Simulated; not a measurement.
Start of a relaxation of Zr-slab on MoSe2 (a run towards one local minimum of the spacing) (MoSe2 trigonal-prismatic (1H); facing atoms over hollows or bridges; layers strained to one cell):

```yaml
crystal:
  lattice:
    - [3.28228, 0.00000, 0.00000]
    - [-1.64114, 2.84254, 0.00000]
    - [0.00000, 0.00000, 31.92000]
  atoms:
    - { symbol: Se, position: [0.66667, 0.33333, 0.28195] }
    - { symbol: Mo, position: [0.33333, 0.66667, 0.33427] }
    - { symbol: Se, position: [0.66667, 0.33333, 0.38659] }
    - { symbol: Zr, position: [0.00000, 0.00000, 0.47744] }
    - { symbol: Zr, position: [0.66667, 0.33333, 0.55764] }
    - { symbol: Zr, position: [0.00000, 0.00000, 0.63784] }
    - { symbol: Zr, position: [0.66667, 0.33333, 0.71805] }
```

The numbers are results of PBE (plane waves to 420 eV, PAW), not measurements. Spin–orbit coupling is left out; the runs are not spin-polarised. Its k-point mesh 15×15×1, Fermi–Dirac width 0.05 eV. A dipole correction is on.

Without a dispersion term the force test is met over a range of spacings. Held fixed: the whole cell; x and y of atoms 6, 7 are held; free forces relaxed under 0.012 eV/Å.

Task: What does it relax into, and how much energy is released?

Result: The energy falls by 0.248 eV, and the end has space group P3m1, which the start had and the run cannot lower; the largest move of an atom within the cell is 0.418 Å (Se3).

```yaml
crystal:
  lattice:
    - [3.28228, 0.00000, 0.00000]
    - [-1.64114, 2.84254, 0.00000]
    - [0.00000, 0.00000, 31.92000]
  atoms:
    - { symbol: Se, position: [0.66667, 0.33333, 0.29036] }
    - { symbol: Mo, position: [0.33333, 0.66667, 0.34259] }
    - { symbol: Se, position: [0.66667, 0.33333, 0.39969] }
    - { symbol: Zr, position: [0.00000, 0.00000, 0.47222] }
    - { symbol: Zr, position: [0.66667, 0.33333, 0.54940] }
    - { symbol: Zr, position: [0.00000, 0.00000, 0.63227] }
    - { symbol: Zr, position: [0.66667, 0.33333, 0.70727] }
```
